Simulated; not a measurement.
Step 2 of the relaxation of Ti on the Nb site in bcc Nb, charge 0: positions (Å) and forces (eV/Å). Calculation: PBE, PAW (plane waves to 420 eV). 4×4×4 shifted k-points, no spin polarisation. The relaxation began from host sites. No random moves were made, so the site's symmetry is held.

```
54
Lattice="9.9327 0.0000 0.0000 0.0000 9.9327 0.0000 0.0000 0.0000 9.9327" Properties=species:S:1:pos:R:3:forces:R:3 pbc="T T T"
Ti     0.0000     0.0000     0.0000    0.0000    0.0000    0.0000
Nb     1.6842     1.6842     1.6842   -0.1320   -0.1320   -0.1320
Nb     0.0000     0.0000     3.2185    0.0000    0.0000    0.3596
Nb     1.6399     1.6399     4.9663    0.0268    0.0268    0.0000
Nb     0.0000     0.0000     6.7142    0.0000    0.0000   -0.3596
Nb     1.6842     1.6842     8.2485   -0.1320   -0.1320    0.1320
Nb     0.0000     3.2185     0.0000    0.0000    0.3596    0.0000
Nb     1.6399     4.9663     1.6399    0.0268    0.0000    0.0268
Nb     0.0000     3.3102     3.3102    0.0000    0.0393    0.0393
Nb     1.6503     4.9663     4.9663    0.0730    0.0000    0.0000
Nb     0.0000     3.3102     6.6225    0.0000    0.0393   -0.0393
Nb     1.6399     4.9663     8.2928    0.0268    0.0000   -0.0268
Nb     0.0000     6.7142     0.0000    0.0000   -0.3596    0.0000
Nb     1.6842     8.2485     1.6842   -0.1320    0.1320   -0.1320
Nb     0.0000     6.6225     3.3102    0.0000   -0.0393    0.0393
Nb     1.6399     8.2928     4.9663    0.0268   -0.0268    0.0000
Nb     0.0000     6.6225     6.6225    0.0000   -0.0393   -0.0393
Nb     1.6842     8.2485     8.2485   -0.1320    0.1320    0.1320
Nb     3.2185     0.0000     0.0000    0.3596    0.0000    0.0000
Nb     4.9663     1.6399     1.6399    0.0000    0.0268    0.0268
Nb     3.3102     0.0000     3.3102    0.0393    0.0000    0.0393
Nb     4.9663     1.6503     4.9663    0.0000    0.0730    0.0000
Nb     3.3102     0.0000     6.6225    0.0393    0.0000   -0.0393
Nb     4.9663     1.6399     8.2928    0.0000    0.0268   -0.0268
Nb     3.3102     3.3102     0.0000    0.0393    0.0393    0.0000
Nb     4.9663     4.9663     1.6503    0.0000    0.0000    0.0730
Nb     3.3164     3.3164     3.3164    0.0077    0.0077    0.0077
Nb     4.9663     4.9663     4.9663    0.0000    0.0000    0.0000
Nb     3.3164     3.3164     6.6163    0.0077    0.0077   -0.0077
Nb     4.9663     4.9663     8.2824    0.0000    0.0000   -0.0730
Nb     3.3102     6.6225     0.0000    0.0393   -0.0393    0.0000
Nb     4.9663     8.2928     1.6399    0.0000   -0.0268    0.0268
Nb     3.3164     6.6163     3.3164    0.0077   -0.0077    0.0077
Nb     4.9663     8.2824     4.9663    0.0000   -0.0730    0.0000
Nb     3.3164     6.6163     6.6163    0.0077   -0.0077   -0.0077
Nb     4.9663     8.2928     8.2928    0.0000   -0.0268   -0.0268
Nb     6.7142     0.0000     0.0000   -0.3596    0.0000    0.0000
Nb     8.2485     1.6842     1.6842    0.1320   -0.1320   -0.1320
Nb     6.6225     0.0000     3.3102   -0.0393    0.0000    0.0393
Nb     8.2928     1.6399     4.9663   -0.0268    0.0268    0.0000
Nb     6.6225     0.0000     6.6225   -0.0393    0.0000   -0.0393
Nb     8.2485     1.6842     8.2485    0.1320   -0.1320    0.1320
Nb     6.6225     3.3102     0.0000   -0.0393    0.0393    0.0000
Nb     8.2928     4.9663     1.6399   -0.0268    0.0000    0.0268
Nb     6.6163     3.3164     3.3164   -0.0077    0.0077    0.0077
Nb     8.2824     4.9663     4.9663   -0.0730    0.0000    0.0000
Nb     6.6163     3.3164     6.6163   -0.0077    0.0077   -0.0077
Nb     8.2928     4.9663     8.2928   -0.0268    0.0000   -0.0268
Nb     6.6225     6.6225     0.0000   -0.0393   -0.0393    0.0000
Nb     8.2485     8.2485     1.6842    0.1320    0.1320   -0.1320
Nb     6.6163     6.6163     3.3164   -0.0077   -0.0077    0.0077
Nb     8.2928     8.2928     4.9663   -0.0268   -0.0268    0.0000
Nb     6.6163     6.6163     6.6163   -0.0077   -0.0077   -0.0077
Nb     8.2485     8.2485     8.2485    0.1320    0.1320    0.1320
```

The cell's energy here lies 0.092 eV above the relaxed end, reached after 3 steps.
